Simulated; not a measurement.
## MgO: band gap against strain

MgO (rock salt, Fm-3m, 9.621 Å³/atom at rest) under an equal strain ε in the (001) plane with the normal axis free, as in a coherent film. PBE in a plane-wave DFT program (PAW, default set), 420 eV, 13×13×13 Γ-centred mesh, Fermi-Dirac smearing 0.05 eV; ions are relaxed within the symmetry of each cell. Gaps are the smallest over the k-mesh and a band path, without spin-orbit coupling; in all rows the valence edge lies at Γ and the conduction edge at Γ.

Here s stands for strain and Eg for gap.

```csv
strain (%),gap (eV)
-3.00,?
-1.50,4.610
-1.00,4.561
-0.50,4.510
0.00,4.461
```

The 4 complete rows are fitted with a straight line, Eg against s. Means: s -0.75000, Eg 4.5355. About the means, the sum of products is -0.12450 and the sum of squares of s is 1.2500; the slope is their ratio. Least squares gives Eg = 4.4608 - 0.09960·s. Residuals (row less fit): -0.0002, 0.0006, -0.0006, 0.0002; standard error 0.0006 (degrees of freedom: 2). Over these rows the gap moves by -10.0 ± 0.06 eV per unit strain.

### Question
What does the fit predict for Eg at s = -3.00, and how far is the calculated value from it?

### Answer
Eg = 4.4608 - 0.09960 × (-3.0) = 4.7596 eV. The calculation gives 4.755 eV, 0.0046 eV below the prediction (1.6 % of the range of Eg in the table). The row lies outside the fitted rows, so this is an extrapolation. From the scatter of the fitted rows alone, a prediction at this place has a standard error of 0.0015 eV, so the miss is 3.1 times that.

One order more, fitted to all 7 runs of the series, follows each within 0.001, so the miss is the next term of a smooth law. Rows are the converged runs of the series near zero and its far end; series whose fitted rows scatter by over a few per cent of the range, as at a crossing or softening among them, aren't shown in this form. Most that stay on the fit to the last digits aren't either.
